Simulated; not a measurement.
Starting structure for a constructed model of the (111) surface of fcc Ir, p(2x2) layer of Bi, one a cell, on the site that continues the host's stacking (bottom of the slab: a bare face, its two planes held).

```yaml
crystal:
  lattice:
    - [5.47440, 0.00000, 0.00000]
    - [-2.73720, 4.74097, 0.00000]
    - [0.00000, 0.00000, 30.00000]
  atoms:
    - { symbol: Ir, position: [0.16667, 0.83333, 0.27106] }
    - { symbol: Ir, position: [0.16667, 0.33333, 0.27106] }
    - { symbol: Ir, position: [0.66667, 0.83333, 0.27106] }
    - { symbol: Ir, position: [0.66667, 0.33333, 0.27106] }
    - { symbol: Ir, position: [0.33333, 0.66667, 0.34556] }
    - { symbol: Ir, position: [0.33333, 0.16667, 0.34556] }
    - { symbol: Ir, position: [0.83333, 0.66667, 0.34556] }
    - { symbol: Ir, position: [0.83333, 0.16667, 0.34556] }
    - { symbol: Ir, position: [0.50000, 0.50000, 0.42006] }
    - { symbol: Ir, position: [0.50000, 0.00000, 0.42006] }
    - { symbol: Ir, position: [0.00000, 0.50000, 0.42006] }
    - { symbol: Ir, position: [0.00000, 0.00000, 0.42006] }
    - { symbol: Ir, position: [0.66667, 0.33333, 0.49455] }
    - { symbol: Ir, position: [0.66667, 0.83333, 0.49455] }
    - { symbol: Ir, position: [0.16667, 0.33333, 0.49455] }
    - { symbol: Ir, position: [0.16667, 0.83333, 0.49455] }
    - { symbol: Ir, position: [0.83333, 0.16667, 0.56905] }
    - { symbol: Ir, position: [0.83333, 0.66667, 0.56905] }
    - { symbol: Ir, position: [0.33333, 0.16667, 0.56905] }
    - { symbol: Ir, position: [0.33333, 0.66667, 0.56905] }
    - { symbol: Ir, position: [0.00000, 0.00000, 0.64355] }
    - { symbol: Ir, position: [0.00000, 0.50000, 0.64355] }
    - { symbol: Ir, position: [0.50000, 0.00000, 0.64355] }
    - { symbol: Ir, position: [0.50000, 0.50000, 0.64355] }
    - { symbol: Bi, position: [0.16667, 0.83333, 0.72894] }
```

Level of theory: PBE (plane waves to 420 eV, PAW).

Slab: 25 atoms, 13.7 Å thick at the start with caps and adatoms (thin: gaps and levels are the slab's own); k 8x8x1, smearing 0.1 eV, dipole-corrected; 8 atoms held, the rest relaxed; held to the start's symmetry, so lower structures may exist; no spin, no spin-orbit, no U. Held atoms (counted from 1): 1, 2, 3, 4, 5, 6, 7, 8.

Q: Which atoms move most when this structure relaxes, how far, and what energy is gained?

A: the energy falls by 0.64 eV. It is one candidate, not shown to be the stable structure of the face. Moves over a fifth of the largest (Å, atoms counted from 1):

```
atom    Δx    Δy     Δz
----  ----  ----  -----
Bi25  0.00  0.00  -0.39
```

Path of the relaxation:

```csv
step,E − E_final (eV),largest force component (eV/Å)
1,0.642,2.864
2,0.141,1.496
3,0.032,0.728
4,0.004,0.144
5,0.002,0.101
6,0.000,0.009
7,0.000,0.009
```
